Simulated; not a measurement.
Start from GaP in the zinc blende structure (space group F-43m, No. 216).

```xyz
2
Lattice="0.0000 2.7259 2.7259 2.7259 0.0000 2.7259 2.7259 2.7259 0.0000" Properties=species:S:1:pos:R:3 pbc="T T T"
P      4.0888     4.0888     4.0888
Ga     0.0000     0.0000     0.0000
```

The other end (x = 1) is GaAs in the zinc blende structure (space group F-43m, No. 216): 22.73 Å³/atom, gap 0.97 eV.

Method: r2SCAN (PAW; 500 eV plane waves; no spin-orbit coupling), earlier PAW set.

For the base:

```
Item               Result
---------------  --------
Volume per atom  20.25 Å³
Band gap          1.85 eV
```

Now apply this change: As replaces 50.0 % of the P, ordered in a cell of 8 atoms (starting symmetry Pmn2_1) and fully relaxed.

Starting cell:

```xyz
8
Lattice="0.0000 -2.7804 -2.7804 -5.5607 0.0000 0.0000 0.0000 5.5607 -5.5607" Properties=species:S:1:pos:R:3 pbc="T T T"
As    -1.3902    -1.3902    -1.3902
P     -4.1705     4.1705    -4.1705
P     -1.3902     1.3902    -4.1705
As    -4.1705     1.3902    -1.3902
Ga     0.0000     0.0000     0.0000
Ga    -2.7804     2.7804    -5.5607
Ga     0.0000     2.7804    -2.7804
Ga    -2.7804     0.0000    -2.7804
```

### Question
Estimate the effect on the volume per atom and band gap.

### Answer
The volume per atom grows by 1.192 Å³ (20.25 Å³ → 21.45 Å³); the band gap drops by 0.27 eV to 1.58 eV.

Each cell is one ordered arrangement of few atoms, which overstates ordering effects compared with a random alloy. Whether these cells are dynamically stable was not tested.
